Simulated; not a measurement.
## (Pb,Sn)Se: PbSnSe₂

A 16-atom cell of (Pb,Sn)Se started in the rock salt structure, site fractions Pb 0.500, Sn 0.500, short-range order -0.17 among the nearest mixed sites of the first mixed sublattice (0 is random, a negative value favours unlike neighbours), space group P1 at the end.

The mixing enthalpy is taken against the end members in the rock salt type (which need not be the stable form of SnSe), relaxed in the same cell and mesh, with SnSe held in the symmetric form, which may not be a minimum.

Levels used, each named beside its values: PBE (plane waves to 420 eV, PAW); PBE with spin-orbit coupling (plane waves to 420 eV, PAW). Geometries and values that name no level are of the first. Values not marked SOC have no spin–orbit coupling. Its k-point mesh 4×4×4, Fermi–Dirac width 0.01 eV.

```
Item                                                                                                   Result
----------------------------------------------------------  -------------------------------------------------
volume per atom                                                                                      28.94 Å³
Pb–Se bonds (within 1.22 times the sum of covalent radii)        3.088 Å on average, from 3.059 to 3.124 (24)
Se–Sn bonds (within 1.22 times the sum of covalent radii)        3.053 Å on average, from 3.013 to 3.100 (24)
mixing enthalpy per site of the mixed sublattice                                                       11 meV
departure of the mean lattice parameter from Vegard's line  under 0.15 %, inside the noise of the relaxations
PBE gap over the mesh and listed points off it                                            closed or nearly so
PBE+SOC gap over the mesh and listed points off it                                                    0.16 eV
```

```yaml
crystal:
  lattice:
    - [-0.00084, 6.14003, 6.13821]
    - [6.14044, -0.00229, 6.13966]
    - [6.13970, 6.14074, -0.00155]
  atoms:
    - { symbol: Pb, position: [0.99927, 0.99963, 0.99911] }
    - { symbol: Pb, position: [0.99930, 0.99995, 0.49841] }
    - { symbol: Sn, position: [0.00054, 0.49892, 0.00043] }
    - { symbol: Sn, position: [0.00059, 0.50067, 0.50198] }
    - { symbol: Sn, position: [0.49910, 0.00000, 0.00105] }
    - { symbol: Pb, position: [0.49910, 0.99898, 0.49950] }
    - { symbol: Sn, position: [0.50023, 0.49940, 0.99829] }
    - { symbol: Pb, position: [0.50137, 0.49992, 0.49901] }
    - { symbol: Se, position: [0.25046, 0.25437, 0.24346] }
    - { symbol: Se, position: [0.24563, 0.25377, 0.75258] }
    - { symbol: Se, position: [0.25143, 0.74754, 0.24862] }
    - { symbol: Se, position: [0.25057, 0.74374, 0.75567] }
    - { symbol: Se, position: [0.75061, 0.25490, 0.24401] }
    - { symbol: Se, position: [0.74567, 0.25328, 0.75378] }
    - { symbol: Se, position: [0.75111, 0.74842, 0.24683] }
    - { symbol: Se, position: [0.75072, 0.74355, 0.75436] }
```
